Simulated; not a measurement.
Start of a relaxation of Co, three planes-slab on fcc Pd, six planes-slab (a run towards one local minimum of the spacing) (facing atoms over hollows or bridges; layers strained to one cell; started ferromagnetic):

```yaml
crystal:
  lattice:
    - [2.71877, 0.00000, 0.00000]
    - [-1.35939, 2.35452, 0.00000]
    - [0.00000, 0.00000, 35.47700]
  atoms:
    - { symbol: Pd, position: [0.33333, 0.66667, 0.25369] }
    - { symbol: Pd, position: [0.66667, 0.33333, 0.31697] }
    - { symbol: Pd, position: [0.00000, 0.00000, 0.38027] }
    - { symbol: Pd, position: [0.33333, 0.66667, 0.44356] }
    - { symbol: Pd, position: [0.66667, 0.33333, 0.50685] }
    - { symbol: Pd, position: [0.00000, 0.00000, 0.57014] }
    - { symbol: Co, position: [0.33333, 0.66667, 0.63356], spin: 1.7 }
    - { symbol: Co, position: [0.66667, 0.33333, 0.68993], spin: 1.7 }
    - { symbol: Co, position: [0.33333, 0.66667, 0.74631], spin: 1.7 }
```

All values below come from PBE+D3(BJ) (plane waves to 420 eV, PAW). Scalar-relativistic, without spin–orbit coupling. Its k-point mesh 18×18×1, Fermi–Dirac width 0.05 eV. A dipole correction is on.

Held fixed: the whole cell; x and y of atoms 8, 9 are held; free forces relaxed under 0.012 eV/Å.

What does it relax into, and how much energy is released?

The energy falls by 0.259 eV, and the end has space group P3m1, which the start had and the run cannot lower; the largest move of an atom within the cell is 0.315 Å (Co9).

```yaml
crystal:
  lattice:
    - [2.71877, 0.00000, 0.00000]
    - [-1.35939, 2.35452, 0.00000]
    - [0.00000, 0.00000, 35.47700]
  atoms:
    - { symbol: Pd, position: [0.33333, 0.66667, 0.25308] }
    - { symbol: Pd, position: [0.66667, 0.33333, 0.31791] }
    - { symbol: Pd, position: [0.00000, 0.00000, 0.38194] }
    - { symbol: Pd, position: [0.33333, 0.66667, 0.44604] }
    - { symbol: Pd, position: [0.66667, 0.33333, 0.51029] }
    - { symbol: Pd, position: [0.00000, 0.00000, 0.57502] }
    - { symbol: Co, position: [0.33333, 0.66667, 0.63326], spin: 1.7 }
    - { symbol: Co, position: [0.66667, 0.33333, 0.68630], spin: 1.7 }
    - { symbol: Co, position: [0.33333, 0.66667, 0.73743], spin: 1.7 }
```
